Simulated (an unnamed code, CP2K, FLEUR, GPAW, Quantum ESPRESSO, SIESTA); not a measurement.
## One structure in several programs: BiO (R3m, 2 atoms in the cell)

Self-consistent single point, at a second geometry (lattice scaled by 0.98). First geometry:

```
CELL_PARAMETERS angstrom
      1.99990     1.15464     3.12233
     -1.99990     1.15464     3.12233
      0.00000    -2.30929     3.12233
ATOMIC_POSITIONS crystal
  Bi 0.00727 0.00727 0.00727
  O  0.26772 0.26772 0.26772
```

Shared settings, as the unnamed code writes them: kpoints.mp_grid.grid = 10 10 10; scf.occupations.method = fermi_dirac; scf.occupations.width = 0.1 eV. Potentials and cutoffs stand in the table.

| code | model | ΔF from the first geometry (meV/atom) | pressure (GPa) | cutoff |
|---|---|---|---|---|
| GPAW | PBEsol, GPAW PAW datasets PBEsol (made by gpaw-setup) | -5.5 | – | 900 eV |
| Quantum ESPRESSO | PBEsol, PseudoDojo standard norm-conserving (PBESOL) pseudopotentials | -4.9 | 2.07 | 85 Ry |
| SIESTA | GGA PBEsol, numerical atomic orbitals TZP, PseudoDojo PBEsol standard norm-conserving potentials (rewritten from UPF to PSML) | -7.3 | 2.00 | grid 400 Ry |
| CP2K | PBEsol, GPW, DZVP-MOLOPT-SR-GTH basis, GTH-PBE potentials (GTH_POTENTIALS) | 30.1 | 6.91 | grid 450 Ry |
| unnamed code | PBEsol, PAW files made with PBE | -4.0 | 2.02 | 420 eV |
| FLEUR | PBEsol, all-electron FLAPW (FLEUR), scalar-relativistic valence | -3.4 | – | Kmax 4 1/bohr |

A dash marks a value that a program does not give, or that is left out as unsure.

On the unnamed code's run: spin-orbit coupling is off.

The spread over the programs that give each value: ΔF from the first geometry within 37.4 meV/atom; pressure within 4.91 GPa.

SIESTA and CP2K use small atom-centred bases, whose incompleteness enters pressures, forces and empty levels differently from a plane-wave cutoff. FLEUR treats all electrons, but the usual bases taken here (sphere radii, linearisation, local orbitals, empty states) were not tested for convergence, so the values are no reference for the others. The unnamed code's pressure is given at a fixed set of plane waves, as the other plane-wave codes print theirs; with its correction for the finite basis it is 2.20 GPa. The pressure of GPAW is left out: its cutoff lies under the one at which its stress was checked. In the pressure, CP2K (by 4.87) lies more than 1 GPa from the median of the plane-wave programs.

The starting cell comes from a database of computed structures (which also holds hypothetical and non-ambient phases and stackings), without a prior relaxation at this level. For this run, on top of that: lattice scaled by 0.98.

Left out of this page: ABINIT (with a known weakness of the program).

Keys are those of the unnamed code.
